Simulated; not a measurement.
**CdF2, response to strain**

The parent structure is CdF2 in the fluorite structure (space group Fm-3m, No. 225; a = 5.3840 Å).

Strains are applied to the cell and any free atomic positions relax.

Computed with PBEsol (plane waves to 420 eV, PAW, no spin-orbit coupling).

```csv
isotropic strain (%),pressure (GPa)
-2.5,9.9
-2,7.6
-1.5,?
-0.5,1.7
0,0.0
0.5,-1.6
1,-3.0
1.5,-4.3
2,-5.6
```

Fit P = P₀ − Bδ + Cδ² with δ = (1 + ε)³ − 1 to the rows shown and predict the withheld row.

Least squares on the printed values gives P₀ = 0.0 GPa, B = 111 GPa, C = 329 GPa (largest residual 0.1 GPa); this predicts 5.6 GPa, and the run gives 5.5 GPa, in agreement.

Stability against distortions was not tested.

The program is an electronic-structure code.
